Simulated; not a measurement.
# KCl, point defects

The parent structure is a 16-atom supercell of KCl in the rock salt structure (space group Fm-3m, No. 225; a = 6.381 Å) at its relaxed geometry.

One neutral defect a cell, atoms relaxed at fixed cell.

Level of theory: Kohn–Sham DFT with the PBE functional, run with PAW and 420 eV plane waves, spin-orbit coupling left out.

```tsv
variant	largest displacement of a host atom from its site in the perfect cell	pressure
perfect supercell	–	0.0 GPa
Na on a K site	?	?
Li interstitial (started 2.26 Å from the nearest host atom)	0.43 Å	1.4 GPa
K vacancy, symmetric start	0.12 Å	0.1 GPa
Sc on a K site, symmetric start	0.56 Å	0.2 GPa
K interstitial (started 2.26 Å from the nearest host atom)	0.39 Å	2.6 GPa
```

Q: Some entries are withheld; estimate them.

A: 
- Na on a K site, largest displacement of a host atom from its site in the perfect cell: 0.11 Å
- Na on a K site, pressure: -0.5 GPa

KCl itself is non-magnetic; the magnetic state of each defect cell is the one reached from the starting moments, and a lower one may exist. The cell is small, so the values are those of an ordered compound at a high defect concentration; dilute-limit values will differ. A case with no gap was solved on a k-mesh chosen for an insulator, which is coarse for it. Defects with a symmetric start kept the site's symmetry and may sit on a saddle; the others started slightly shaken. Seeded moments were not kept for Na on a K site, Li interstitial (started 2.26 Å from the nearest host atom) and K interstitial (started 2.26 Å from the nearest host atom).
